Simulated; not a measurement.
Run on HgS in a wurtzite-type cell (P6_3mc, 4 atoms), not the usual cinnabar or zinc-blende phase: zone-centre phonon calculation.

Computed with LDA (PW92), default PAW files made with PBE (plane waves).

```yaml
crystal:
  lattice:
    - [4.21734, 0.00000, 0.00000]
    - [-2.10867, 3.65232, 0.00000]
    - [0.00000, 0.00000, 6.90460]
  atoms:
    - { symbol: Hg, position: [0.66667, 0.33333, 0.50012] }
    - { symbol: Hg, position: [0.33333, 0.66667, 0.00012] }
    - { symbol: S, position: [0.66667, 0.33333, 0.87488] }
    - { symbol: S, position: [0.33333, 0.66667, 0.37488] }
```

Reference input (self-consistent single point, DFT, LDA (PW92), plane waves, default PAW files made with PBE): basis.ecutwfc = 420 eV; kpoints.mp_grid.grid = 9 9 5; hamiltonian.xc = lda; hamiltonian.pseudopotentials = {kind: paw} (the program's default PAW files); scf.occupations.method = gaussian; scf.occupations.width = 0.1 eV. This run's input differs from it in these lines:

Input:
```diff
@@ -13,3 +13,3 @@
 kpoints:
-  mp_grid: { grid: [9, 9, 5] }
+  mp_grid: { grid: [13, 13, 7] }
 hamiltonian:
@@ -19,6 +19,4 @@
   occupations: { method: gaussian, width: 0.1 eV }
-output:
-  forces: true
-  eigenvalues: true
-  stress: true
+phonons:
+  method: dfpt
```

Log, with long lists cut:

```
SCF iter   1: F=—  HF=-28784.492832 eV  |F-HF|=—  |Δ(HF+E_count)|=         —  Δρ=6.44e-3  dr2=5.39e-2  ethr=1.77e-3  ⟨swp⟩=5.6  Hψ=40139  notcnv=0
all-band conjugate gradients solve this SCF's bands
preconditioner: auto → Resta (q_TF=auto, 2.422 Å⁻¹)
SCF iter   2: F=—  HF=-28784.480581 eV  |F-HF|=—  |Δ(HF+E_count)|=   1.23e-2  Δρ=3.20e-3  dr2=1.22e-2  ethr=1.04e-4  ⟨swp⟩=1.6  Hψ=16285  notcnv=0
   [... lines left out ...]
SCF iter   7: F=—  HF=-28784.477040 eV  |F-HF|=—  |Δ(HF+E_count)|=   4.77e-8  Δρ=4.53e-6  dr2=2.38e-8  ethr=3.74e-10  ⟨swp⟩=2.0  Hψ=17440  notcnv=0
SCF iter   8: F=—  HF=-28784.477040 eV  |F-HF|=—  |Δ(HF+E_count)|=   1.13e-8  Δρ=9.07e-7  dr2=1.58e-9  ethr=4.57e-11  ⟨swp⟩=2.1  Hψ=14621  notcnv=0
SCF iter   9: F=—  HF=-28784.477040 eV  |F-HF|=—  |Δ(HF+E_count)|=  9.64e-10  Δρ=1.61e-7  dr2=3.91e-11  ethr=3.03e-12  ⟨swp⟩=2.0  Hψ=11391  notcnv=0
SCF iter  10: F=-28784.477040 eV  HF=-28784.477040 eV  |F-HF|=0.00e0  |Δ(HF+E_count)|=  1.46e-11  Δρ=3.46e-8  dr2=1.58e-12  ethr=1.00e-12  ⟨swp⟩=9.7  Hψ=53755  notcnv=0
SCF 1 converged in 10 iterations: F = -28784.477040 eV  dr2 = 1.58e-12
DFPT response loops at Γ: preconditioner auto → Kerker (q_TF=auto, 2.422 Å⁻¹) (partly filled bands, converged f_vac=0.123) …
the run's response loops start from zero, take more passes and end by a threshold …
Free energy (F): -28784.477040 eV
Internal energy: -28784.476804 eV  (E = F + TS)
E sigma→0 (E₀):  -28784.476922 eV
Entropy (-TS):   -0.000235 eV (-0.059 meV/atom)
Fermi energy:    7.158265 eV
   [... lines left out ...]
  ASR residual: 1.432e-5 → 0.000e0 eV/Å²; symmetrization residual: 2.606e-5 eV/Å²
  ASR residual per site (eV/Å²): 1.34e-5 1.34e-5 1.43e-5 1.43e-5
  Γ frequencies (cm⁻¹): 0.00 0.00 0.00 29.36 29.36 85.63 146.68 154.47 154.47 189.34 189.34 262.67
  non-analytic LO–TO correction: not included (Born effective charges unavailable; polar crystals: no LO–TO splitting at Γ)
```

The run converged in 10 iterations. 

Summary of the result:
- Free energy E − TS (on the zero of these files): -28784.4770 eV
- Fermi level (on the code's own zero): 7.16 eV
- Zone-centre frequencies (cm⁻¹; negative means imaginary): 0, 0, 0, 29, 29, 86, 147, 154, 154, 189, 189, 263

In this run, without spin–orbit coupling, LDA leaves the crystal without a gap: the highest filled level at Γ is degenerate with the lowest empty one. The frequencies belong to that gapless state, and may depend on the k-mesh and smearing.

The starting cell comes from a database of computed structures (which also holds hypothetical and non-ambient phases and stackings), without a prior relaxation at this level. For LDA the cell is too large: the reference run gives a pressure of about -4.4 GPa (compression positive), so the frequencies are those of a stretched crystal. Its lattice was rescaled by up to half a per cent.

Cost on one core of a shared machine: roughly 20 min.
